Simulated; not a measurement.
**SiO₂: x(Sn) = 0.25, 12 atoms, P2/m**

Base system: SiO₂ in the CdI2 type structure (space group P-3m1, No. 164; a = 2.6703 Å, c = 4.5423 Å). This layered form is hypothetical for both SiO₂ (in nature quartz, for example) and SnO₂ (in nature rutile type).

The other end (x = 1) is SnO2 in the CdI2 type structure (space group P-3m1, No. 164): 13.17 Å³/atom, gap 2.52 eV.

Perturbation: a fraction x = 0.25 of the Si sites is given to Sn, ordered in a cell of 12 atoms (starting symmetry P2/m) and fully relaxed.

Method: r2SCAN+rVV10 (plane waves to 500 eV, PAW, spin-orbit coupling left out). k-mesh 7×12×4 (Γ-centred); smearing 0.05 eV (Fermi–Dirac), for the changed cell.

```csv
quantity,base,changed,shift
volume per atom,9.35 Å³,10.36 Å³,+1.01 Å³
density,3.56 g/cm³,4.42 g/cm³,+0.86 g/cm³
shortest interatomic distance,1.787 Å,1.762 Å,-0.025 Å
band gap,7.21 eV,4.15 eV,-3.06 eV
"gap character (in this cell's own zone, which can be folded)",–,"indirect, D–B (70 % along) → Γ",–
mixing energy,–,+110 meV/atom,–
deviation of the volume from the linear (Vegard-type) interpolation,–,+0.6 %,–
"bowing parameter b of this ordering, from Eg = (1−x)Eg(0) + x Eg(1) − b x(1−x)",–,10.1 eV,–
mean first-shell distances,–,"Si–O 1.812 Å (end compound 1.787 Å), Sn–O 2.043 Å (end compound 2.090 Å)",–
```

Each x is one ordered arrangement in a small cell, which overstates ordering effects compared with a random alloy. No symmetry-breaking start was tried, so stability is untested. k-point labels follow each cell's own Brillouin zone.

The program is an electronic-structure code.
